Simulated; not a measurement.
The parent structure is Cs2AgBiBr6 (space group Fm-3m, No. 225).

```
Cs2AgBiBr6
1.0
    0.00000     5.73845     5.73845
    5.73845     0.00000     5.73845
    5.73845     5.73845     0.00000
Cs Ag Bi Br
2 1 1 6
Direct
  0.25000   0.25000   0.25000
  0.75000   0.75000   0.75000
  0.50000   0.50000   0.50000
  0.00000   0.00000   0.00000
  0.74865   0.25135   0.25135
  0.25135   0.74865   0.74865
  0.25135   0.74865   0.25135
  0.74865   0.25135   0.74865
  0.25135   0.25135   0.74865
  0.74865   0.74865   0.25135
```

Cartesian axes are those of the cell as printed.

All numbers come from PBE (PAW, without spin-orbit coupling), earlier PAW set.

For the base:

| Item | Value |
|---|---|
| Shortest interatomic distance | 285.4 pm |
| Smallest direct gap | 2.31 eV |
| Band gap | 1.33 eV |

The change: biaxial strain −2.05 %, plane normal [111], relaxed out of plane (Cartesian); in-plane vectors clamped, the third vector and the atoms free.

Q: How does this affect the out-of-plane strain?

A: The out-of-plane strain is +2.35 %.

Q: Predict the new energy relative to the base.

A: The energy rises by 2.9 meV/atom.

Q: How does this affect the shortest interatomic distance?

A: The shortest interatomic distance decreases by 2.2 pm, from 285.4 pm to 283.2 pm.

Q: What happens to the smallest direct gap?

A: The smallest direct gap shrinks by 0.020 eV to 2.28 eV.

Q: What does the calculation give for the band gap after the change?

A: The band gap decreases by 0.05 eV to 1.28 eV.

With Bi present, leaving out spin-orbit coupling can change the band edges. No phonon test of stability was made.
